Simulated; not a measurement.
A periodic model of amorphous Hf22O44 on bcc Mo (110): The frame is taken from a snapshot of dynamics held at 300 K (mean kinetic temperature of the stretch 309 K), run with the CHGNet potential and a short-range wall. O atoms were pushed apart under 1.9 Å during the dynamics, to hinder bonds among them. The film was packed at a set density and make-up, and crystal atoms are held in the hot stages. The stretch lasted under a few ps.

```yaml
crystal:
  lattice:
    - [9.48245, 0.00000, 0.00000]
    - [0.00000, 8.94014, 0.00000]
    - [0.00000, 0.00000, 19.76592]
  atoms:
    - { symbol: Mo, position: [0.01935, 0.99344, 0.01488] }
    - { symbol: Mo, position: [0.18631, 0.24013, 0.02208] }
    - { symbol: Mo, position: [0.00917, 0.50381, 0.02149] }
    - { symbol: Mo, position: [0.18639, 0.73418, 0.01698] }
    - { symbol: Mo, position: [0.34661, 0.99542, 0.01994] }
    - { symbol: Mo, position: [0.52357, 0.26265, 0.01508] }
    - { symbol: Mo, position: [0.34547, 0.49254, 0.03071] }
    - { symbol: Mo, position: [0.49891, 0.71683, 0.00682] }
    - { symbol: Mo, position: [0.66435, 0.98685, 0.01848] }
    - { symbol: Mo, position: [0.85168, 0.22077, 0.02543] }
    - { symbol: Mo, position: [0.68592, 0.50401, 0.01303] }
    - { symbol: Mo, position: [0.82347, 0.75356, 0.02103] }
    - { symbol: Mo, position: [0.16667, 0.00000, 0.12825] }
    - { symbol: Mo, position: [0.00000, 0.25000, 0.12825] }
    - { symbol: Mo, position: [0.16667, 0.50000, 0.12825] }
    - { symbol: Mo, position: [0.00000, 0.75000, 0.12825] }
    - { symbol: Mo, position: [0.50000, 0.00000, 0.12825] }
    - { symbol: Mo, position: [0.33333, 0.25000, 0.12825] }
    - { symbol: Mo, position: [0.50000, 0.50000, 0.12825] }
    - { symbol: Mo, position: [0.33333, 0.75000, 0.12825] }
    - { symbol: Mo, position: [0.83333, 0.00000, 0.12825] }
    - { symbol: Mo, position: [0.66666, 0.25000, 0.12825] }
    - { symbol: Mo, position: [0.83333, 0.50000, 0.12825] }
    - { symbol: Mo, position: [0.66666, 0.75000, 0.12825] }
    - { symbol: Mo, position: [0.00000, 0.00000, 0.24133] }
    - { symbol: Mo, position: [0.16667, 0.25000, 0.24133] }
    - { symbol: Mo, position: [0.00000, 0.50000, 0.24133] }
    - { symbol: Mo, position: [0.16667, 0.75000, 0.24133] }
    - { symbol: Mo, position: [0.33333, 0.00000, 0.24133] }
    - { symbol: Mo, position: [0.50000, 0.25000, 0.24133] }
    - { symbol: Mo, position: [0.33333, 0.50000, 0.24133] }
    - { symbol: Mo, position: [0.50000, 0.75000, 0.24133] }
    - { symbol: Mo, position: [0.66666, 0.00000, 0.24133] }
    - { symbol: Mo, position: [0.83333, 0.25000, 0.24133] }
    - { symbol: Mo, position: [0.66666, 0.50000, 0.24133] }
    - { symbol: Mo, position: [0.83333, 0.75000, 0.24133] }
    - { symbol: Mo, position: [0.17961, 0.98945, 0.35634] }
    - { symbol: Mo, position: [0.99609, 0.25216, 0.34206] }
    - { symbol: Mo, position: [0.17120, 0.51316, 0.35143] }
    - { symbol: Mo, position: [0.03126, 0.75385, 0.34759] }
    - { symbol: Mo, position: [0.49764, 0.99189, 0.34473] }
    - { symbol: Mo, position: [0.33160, 0.22654, 0.35458] }
    - { symbol: Mo, position: [0.49370, 0.48904, 0.35378] }
    - { symbol: Mo, position: [0.35348, 0.74231, 0.34278] }
    - { symbol: Mo, position: [0.84297, 0.01953, 0.34881] }
    - { symbol: Mo, position: [0.65455, 0.27596, 0.35887] }
    - { symbol: Mo, position: [0.84416, 0.50036, 0.34882] }
    - { symbol: Mo, position: [0.67479, 0.72205, 0.36191] }
    - { symbol: Hf, position: [0.11128, 0.26390, 0.70443] }
    - { symbol: Hf, position: [0.68866, 0.90811, 0.51006] }
    - { symbol: Hf, position: [0.55585, 0.44564, 0.55049] }
    - { symbol: Hf, position: [0.05853, 0.69733, 0.77805] }
    - { symbol: Hf, position: [0.93339, 0.63371, 0.52455] }
    - { symbol: Hf, position: [0.55046, 0.18065, 0.86383] }
    - { symbol: Hf, position: [0.84707, 0.23701, 0.49855] }
    - { symbol: Hf, position: [0.20566, 0.58481, 0.61832] }
    - { symbol: Hf, position: [0.83339, 0.97350, 0.80659] }
    - { symbol: Hf, position: [0.81523, 0.45294, 0.66198] }
    - { symbol: Hf, position: [0.31400, 0.82154, 0.49536] }
    - { symbol: Hf, position: [0.91844, 0.37011, 0.83503] }
    - { symbol: Hf, position: [0.57313, 0.10668, 0.66613] }
    - { symbol: Hf, position: [0.23442, 0.20431, 0.54331] }
    - { symbol: Hf, position: [0.43441, 0.84192, 0.81769] }
    - { symbol: Hf, position: [0.16074, 0.08541, 0.85133] }
    - { symbol: Hf, position: [0.68440, 0.60939, 0.82394] }
    - { symbol: Hf, position: [0.52751, 0.72118, 0.65332] }
    - { symbol: Hf, position: [0.23283, 0.94053, 0.67199] }
    - { symbol: Hf, position: [0.25034, 0.47942, 0.87337] }
    - { symbol: Hf, position: [0.46604, 0.40931, 0.74033] }
    - { symbol: Hf, position: [0.89651, 0.00625, 0.63104] }
    - { symbol: O, position: [0.88915, 0.83823, 0.56240] }
    - { symbol: O, position: [0.60233, 0.90859, 0.60716] }
    - { symbol: O, position: [0.38495, 0.12535, 0.62799] }
    - { symbol: O, position: [0.80119, 0.45337, 0.55771] }
    - { symbol: O, position: [0.97801, 0.16654, 0.78497] }
    - { symbol: O, position: [0.10597, 0.07818, 0.61969] }
    - { symbol: O, position: [0.74985, 0.71721, 0.46324] }
    - { symbol: O, position: [0.21023, 0.69941, 0.69959] }
    - { symbol: O, position: [0.05313, 0.28193, 0.50406] }
    - { symbol: O, position: [0.01530, 0.88546, 0.69942] }
    - { symbol: O, position: [0.70698, 0.43200, 0.75921] }
    - { symbol: O, position: [0.61942, 0.33258, 0.64409] }
    - { symbol: O, position: [0.84045, 0.73963, 0.79520] }
    - { symbol: O, position: [0.37325, 0.35743, 0.51774] }
    - { symbol: O, position: [0.43443, 0.89038, 0.71583] }
    - { symbol: O, position: [0.54057, 0.70332, 0.87810] }
    - { symbol: O, position: [0.18467, 0.36095, 0.62403] }
    - { symbol: O, position: [0.83852, 0.03166, 0.45511] }
    - { symbol: O, position: [0.31101, 0.79800, 0.59662] }
    - { symbol: O, position: [0.11153, 0.30014, 0.87851] }
    - { symbol: O, position: [0.76658, 0.18584, 0.85488] }
    - { symbol: O, position: [0.71216, 0.64600, 0.65655] }
    - { symbol: O, position: [0.98799, 0.58551, 0.61833] }
    - { symbol: O, position: [0.03690, 0.89705, 0.83118] }
    - { symbol: O, position: [0.62293, 0.96632, 0.82472] }
    - { symbol: O, position: [0.13920, 0.65218, 0.51430] }
    - { symbol: O, position: [0.25294, 0.39662, 0.76268] }
    - { symbol: O, position: [0.50516, 0.63395, 0.75793] }
    - { symbol: O, position: [0.02958, 0.56989, 0.86246] }
    - { symbol: O, position: [0.36963, 0.04741, 0.86242] }
    - { symbol: O, position: [0.22214, 0.00600, 0.50151] }
    - { symbol: O, position: [0.76406, 0.10800, 0.56853] }
    - { symbol: O, position: [0.26660, 0.69332, 0.82730] }
    - { symbol: O, position: [0.49088, 0.93981, 0.47791] }
    - { symbol: O, position: [0.92109, 0.24938, 0.65501] }
    - { symbol: O, position: [0.42236, 0.51245, 0.64409] }
    - { symbol: O, position: [0.75682, 0.01107, 0.71450] }
    - { symbol: O, position: [0.52984, 0.20026, 0.75868] }
    - { symbol: O, position: [0.46076, 0.39242, 0.84867] }
    - { symbol: O, position: [0.50726, 0.65828, 0.54755] }
    - { symbol: O, position: [0.65434, 0.31455, 0.47537] }
    - { symbol: O, position: [0.98625, 0.45290, 0.73926] }
    - { symbol: O, position: [0.76544, 0.47458, 0.88958] }
    - { symbol: O, position: [0.23449, 0.09350, 0.75345] }
```

Method: PBE, scalar-relativistic without spin-orbit coupling (plane waves to 420 eV, PAW). Sampling: a 2×2×1 Γ-centred mesh; Fermi-Dirac width 0.1 eV; no spin polarisation.

Task: What static pressure (without the ions' kinetic part) does the frame have on this sampling and cutoff?

Result: 1.28 GPa

Task: What forces act on the atoms?

Result: 
```json
[
 {"atom": "Mo1", "Fx": "-0.31", "Fy": "-0.18", "Fz": "0.70"},
 {"atom": "Mo2", "Fx": "-0.70", "Fy": "0.16", "Fz": "-1.27"},
 {"atom": "Mo3", "Fx": "0.23", "Fy": "-0.04", "Fz": "-0.09"},
 {"atom": "Mo4", "Fx": "-0.91", "Fy": "1.01", "Fz": "0.01"},
 {"atom": "Mo5", "Fx": "-0.12", "Fy": "0.09", "Fz": "-0.64"},
 {"atom": "Mo6", "Fx": "-0.54", "Fy": "-0.95", "Fz": "1.34"},
 {"atom": "Mo7", "Fx": "-0.87", "Fy": "0.13", "Fz": "-3.19"},
 {"atom": "Mo8", "Fx": "0.80", "Fy": "1.08", "Fz": "-0.50"},
 {"atom": "Mo9", "Fx": "0.06", "Fy": "0.49", "Fz": "-0.07"},
 {"atom": "Mo10", "Fx": "-0.67", "Fy": "0.90", "Fz": "-1.30"},
 {"atom": "Mo11", "Fx": "-0.12", "Fy": "-0.80", "Fz": "-0.74"},
 {"atom": "Mo12", "Fx": "1.05", "Fy": "0.22", "Fz": "0.04"},
 {"atom": "Mo13", "Fx": "0.03", "Fy": "-0.55", "Fz": "-0.11"},
 {"atom": "Mo14", "Fx": "0.49", "Fy": "-0.40", "Fz": "0.07"},
 {"atom": "Mo15", "Fx": "-0.55", "Fy": "-0.01", "Fz": "0.69"},
 {"atom": "Mo16", "Fx": "0.06", "Fy": "0.02", "Fz": "-0.23"},
 {"atom": "Mo17", "Fx": "0.28", "Fy": "-0.25", "Fz": "-0.31"},
 {"atom": "Mo18", "Fx": "0.22", "Fy": "-0.59", "Fz": "0.67"},
 {"atom": "Mo19", "Fx": "1.19", "Fy": "0.15", "Fz": "1.33"},
 {"atom": "Mo20", "Fx": "0.32", "Fy": "0.16", "Fz": "-0.24"},
 {"atom": "Mo21", "Fx": "-0.03", "Fy": "-0.59", "Fz": "0.33"},
 {"atom": "Mo22", "Fx": "0.12", "Fy": "0.15", "Fz": "-0.27"},
 {"atom": "Mo23", "Fx": "0.17", "Fy": "0.01", "Fz": "-0.23"},
 {"atom": "Mo24", "Fx": "-0.08", "Fy": "-0.14", "Fz": "-0.15"},
 {"atom": "Mo25", "Fx": "0.44", "Fy": "-0.09", "Fz": "-0.35"},
 {"atom": "Mo26", "Fx": "0.42", "Fy": "-0.11", "Fz": "0.11"},
 {"atom": "Mo27", "Fx": "0.18", "Fy": "0.26", "Fz": "-0.34"},
 {"atom": "Mo28", "Fx": "-0.01", "Fy": "0.25", "Fz": "-0.53"},
 {"atom": "Mo29", "Fx": "-0.25", "Fy": "0.10", "Fz": "-0.18"},
 {"atom": "Mo30", "Fx": "0.00", "Fy": "0.08", "Fz": "0.31"},
 {"atom": "Mo31", "Fx": "0.10", "Fy": "-0.53", "Fz": "0.15"},
 {"atom": "Mo32", "Fx": "0.93", "Fy": "-0.55", "Fz": "-1.13"},
 {"atom": "Mo33", "Fx": "0.35", "Fy": "0.01", "Fz": "0.38"},
 {"atom": "Mo34", "Fx": "-0.47", "Fy": "0.24", "Fz": "-0.35"},
 {"atom": "Mo35", "Fx": "-0.09", "Fy": "-0.02", "Fz": "0.10"},
 {"atom": "Mo36", "Fx": "-0.15", "Fy": "0.27", "Fz": "0.46"},
 {"atom": "Mo37", "Fx": "-0.32", "Fy": "0.53", "Fz": "-0.44"},
 {"atom": "Mo38", "Fx": "0.83", "Fy": "0.12", "Fz": "1.59"},
 {"atom": "Mo39", "Fx": "0.17", "Fy": "-0.77", "Fz": "0.26"},
 {"atom": "Mo40", "Fx": "-1.33", "Fy": "-0.29", "Fz": "0.45"},
 {"atom": "Mo41", "Fx": "0.67", "Fy": "0.29", "Fz": "2.22"},
 {"atom": "Mo42", "Fx": "0.00", "Fy": "1.06", "Fz": "-1.00"},
 {"atom": "Mo43", "Fx": "0.08", "Fy": "0.68", "Fz": "-0.55"},
 {"atom": "Mo44", "Fx": "-0.99", "Fy": "0.07", "Fz": "1.03"},
 {"atom": "Mo45", "Fx": "-0.59", "Fy": "-0.85", "Fz": "1.33"},
 {"atom": "Mo46", "Fx": "0.59", "Fy": "-0.86", "Fz": "0.62"},
 {"atom": "Mo47", "Fx": "-0.34", "Fy": "0.01", "Fz": "0.13"},
 {"atom": "Mo48", "Fx": "0.55", "Fy": "0.54", "Fz": "0.04"},
 {"atom": "Hf49", "Fx": "-1.00", "Fy": "-0.37", "Fz": "1.01"},
 {"atom": "Hf50", "Fx": "-0.21", "Fy": "-0.05", "Fz": "0.32"},
 {"atom": "Hf51", "Fx": "-0.50", "Fy": "-0.86", "Fz": "0.34"},
 {"atom": "Hf52", "Fx": "0.32", "Fy": "0.60", "Fz": "-0.36"},
 {"atom": "Hf53", "Fx": "-1.17", "Fy": "0.72", "Fz": "-0.06"},
 {"atom": "Hf54", "Fx": "1.67", "Fy": "-0.15", "Fz": "-0.60"},
 {"atom": "Hf55", "Fx": "0.56", "Fy": "1.57", "Fz": "-0.76"},
 {"atom": "Hf56", "Fx": "0.10", "Fy": "-0.53", "Fz": "-2.13"},
 {"atom": "Hf57", "Fx": "-0.17", "Fy": "2.49", "Fz": "-1.14"},
 {"atom": "Hf58", "Fx": "1.28", "Fy": "-0.76", "Fz": "1.55"},
 {"atom": "Hf59", "Fx": "1.28", "Fy": "-1.69", "Fz": "-0.58"},
 {"atom": "Hf60", "Fx": "-1.12", "Fy": "-1.33", "Fz": "-0.56"},
 {"atom": "Hf61", "Fx": "0.54", "Fy": "-0.32", "Fz": "-0.18"},
 {"atom": "Hf62", "Fx": "-0.60", "Fy": "1.52", "Fz": "1.49"},
 {"atom": "Hf63", "Fx": "0.43", "Fy": "-0.61", "Fz": "-0.03"},
 {"atom": "Hf64", "Fx": "-1.37", "Fy": "-0.62", "Fz": "-0.80"},
 {"atom": "Hf65", "Fx": "-0.20", "Fy": "-0.43", "Fz": "-0.94"},
 {"atom": "Hf66", "Fx": "-1.72", "Fy": "0.57", "Fz": "-0.27"},
 {"atom": "Hf67", "Fx": "0.04", "Fy": "-0.86", "Fz": "0.76"},
 {"atom": "Hf68", "Fx": "0.46", "Fy": "0.83", "Fz": "-0.71"},
 {"atom": "Hf69", "Fx": "0.02", "Fy": "0.67", "Fz": "-1.08"},
 {"atom": "Hf70", "Fx": "1.84", "Fy": "-0.42", "Fz": "2.87"},
 {"atom": "O71", "Fx": "-0.29", "Fy": "-0.10", "Fz": "-0.35"},
 {"atom": "O72", "Fx": "0.43", "Fy": "0.72", "Fz": "-0.07"},
 {"atom": "O73", "Fx": "-1.57", "Fy": "-0.35", "Fz": "-0.58"},
 {"atom": "O74", "Fx": "-0.48", "Fy": "-0.16", "Fz": "-1.63"},
 {"atom": "O75", "Fx": "0.74", "Fy": "-0.28", "Fz": "0.71"},
 {"atom": "O76", "Fx": "0.64", "Fy": "0.40", "Fz": "-0.41"},
 {"atom": "O77", "Fx": "-0.03", "Fy": "-0.52", "Fz": "-0.89"},
 {"atom": "O78", "Fx": "-0.63", "Fy": "0.63", "Fz": "1.76"},
 {"atom": "O79", "Fx": "-0.17", "Fy": "-0.01", "Fz": "-0.43"},
 {"atom": "O80", "Fx": "0.61", "Fy": "-0.52", "Fz": "0.65"},
 {"atom": "O81", "Fx": "0.71", "Fy": "0.17", "Fz": "0.29"},
 {"atom": "O82", "Fx": "-0.40", "Fy": "-0.81", "Fz": "-0.58"},
 {"atom": "O83", "Fx": "-0.52", "Fy": "0.07", "Fz": "-0.25"},
 {"atom": "O84", "Fx": "0.74", "Fy": "0.10", "Fz": "-0.50"},
 {"atom": "O85", "Fx": "0.43", "Fy": "0.85", "Fz": "0.14"},
 {"atom": "O86", "Fx": "-1.17", "Fy": "1.04", "Fz": "2.71"},
 {"atom": "O87", "Fx": "0.66", "Fy": "0.28", "Fz": "-0.83"},
 {"atom": "O88", "Fx": "-0.43", "Fy": "-0.35", "Fz": "-1.09"},
 {"atom": "O89", "Fx": "-0.35", "Fy": "0.48", "Fz": "0.44"},
 {"atom": "O90", "Fx": "0.85", "Fy": "-0.19", "Fz": "0.69"},
 {"atom": "O91", "Fx": "0.17", "Fy": "0.02", "Fz": "0.73"},
 {"atom": "O92", "Fx": "0.79", "Fy": "-0.09", "Fz": "0.07"},
 {"atom": "O93", "Fx": "0.55", "Fy": "-0.30", "Fz": "1.04"},
 {"atom": "O94", "Fx": "1.56", "Fy": "1.13", "Fz": "1.47"},
 {"atom": "O95", "Fx": "-0.97", "Fy": "-1.10", "Fz": "1.16"},
 {"atom": "O96", "Fx": "1.33", "Fy": "0.09", "Fz": "0.10"},
 {"atom": "O97", "Fx": "0.49", "Fy": "0.43", "Fz": "0.52"},
 {"atom": "O98", "Fx": "0.62", "Fy": "0.63", "Fz": "-0.16"},
 {"atom": "O99", "Fx": "1.27", "Fy": "-1.30", "Fz": "0.12"},
 {"atom": "O100", "Fx": "-0.46", "Fy": "-0.92", "Fz": "0.55"},
 {"atom": "O101", "Fx": "-0.99", "Fy": "0.07", "Fz": "-1.44"},
 {"atom": "O102", "Fx": "-1.84", "Fy": "0.04", "Fz": "0.18"},
 {"atom": "O103", "Fx": "-0.79", "Fy": "-0.16", "Fz": "0.85"},
 {"atom": "O104", "Fx": "0.69", "Fy": "0.07", "Fz": "-1.00"},
 {"atom": "O105", "Fx": "-0.84", "Fy": "-0.55", "Fz": "-0.20"},
 {"atom": "O106", "Fx": "-0.68", "Fy": "-0.05", "Fz": "0.24"},
 {"atom": "O107", "Fx": "0.20", "Fy": "0.22", "Fz": "-1.33"},
 {"atom": "O108", "Fx": "-0.37", "Fy": "-0.85", "Fz": "-0.42"},
 {"atom": "O109", "Fx": "-0.67", "Fy": "0.16", "Fz": "0.60"},
 {"atom": "O110", "Fx": "0.68", "Fy": "0.09", "Fz": "-1.39"},
 {"atom": "O111", "Fx": "-0.89", "Fy": "-0.02", "Fz": "-1.90"},
 {"atom": "O112", "Fx": "-0.32", "Fy": "1.13", "Fz": "0.77"},
 {"atom": "O113", "Fx": "0.09", "Fy": "-0.11", "Fz": "1.91"},
 {"atom": "O114", "Fx": "-0.72", "Fy": "-0.56", "Fz": "-0.53"}
]
```
(forces in eV/Å)
